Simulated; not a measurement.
Results of r²SCAN (plane waves, PAW) for fluorite HgF2.

Numerical settings: plane-wave cutoff 560 eV, 10×10×10 k mesh, Fermi–Dirac smearing 0.01 eV, scalar-relativistic PAW data made under PBE.

Cell (relaxed at this level):

```xyz
3
Lattice="0.0000 2.7733 2.7733 2.7733 0.0000 2.7733 2.7733 2.7733 0.0000" Properties=species:S:1:pos:R:3 pbc="T T T"
Hg     0.0000     0.0000     0.0000
F      1.3866     1.3866     1.3866
F      4.1599     4.1599     4.1599
```

Task: What does this level give for the bulk modulus B0, band gap and pressure derivative B′ of the bulk modulus?

Result: 
- bulk modulus B0 = 106 GPa
- band gap = 1.50 eV
- pressure derivative B′ of the bulk modulus = 4.9

Spin–orbit coupling is not included.
